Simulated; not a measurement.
What La interstitial (started 2.08 Å from the nearest host atom), symmetric start does to LaB6

Base system: a 14-atom supercell of LaB6 (space group Pm-3m, No. 221; a = 4.155 Å) at its relaxed geometry.

Modification: a neutral La interstitial (started 2.08 Å from the nearest host atom), symmetric start, atoms relaxed at fixed cell.

Level of theory: plane-wave PAW DFT at the PBE level (unnamed code 420 eV), no spin-orbit coupling. k-mesh 8×8×8 (Γ-centred); smearing 0.05 eV (Fermi–Dirac).

The pressure goes from zero to 46.4 GPa and the largest displacement of a host atom from its site in the perfect cell comes out as 0.56 Å. The final site of the added atom comes out as 24 B at 2.36–3.86 Å.

Final structure:

```
CELL_PARAMETERS angstrom
      4.15497    -4.15497     0.00000
      0.00000     4.15497    -4.15497
      0.00000     4.15497     4.15497
ATOMIC_POSITIONS crystal
  La 0.00000 0.93211 0.93211
  La 0.00000 0.56789 0.56789
  B  0.19821 0.08286 0.61535
  B  0.19821 0.61535 0.08286
  B  0.80179 0.41714 0.88465
  B  0.80179 0.88465 0.41714
  B  0.53249 0.41714 0.61535
  B  0.46751 0.88465 0.08286
  B  0.46751 0.08286 0.88465
  B  0.53249 0.61535 0.41714
  B  0.50000 0.09992 0.59992
  B  0.50000 0.59992 0.09992
  B  0.50000 0.40008 0.90008
  B  0.50000 0.90008 0.40008
  La 0.00000 0.25000 0.25000
```

The cell is small, so the values are those of an ordered compound at a high defect concentration; dilute-limit values will differ. The defect started on the symmetric site and kept its symmetry, so it may sit on a saddle. All final runs are without spin polarisation. An odd electron count without spin: LaB4 and LaB6. The defect cell is not spin-polarised.
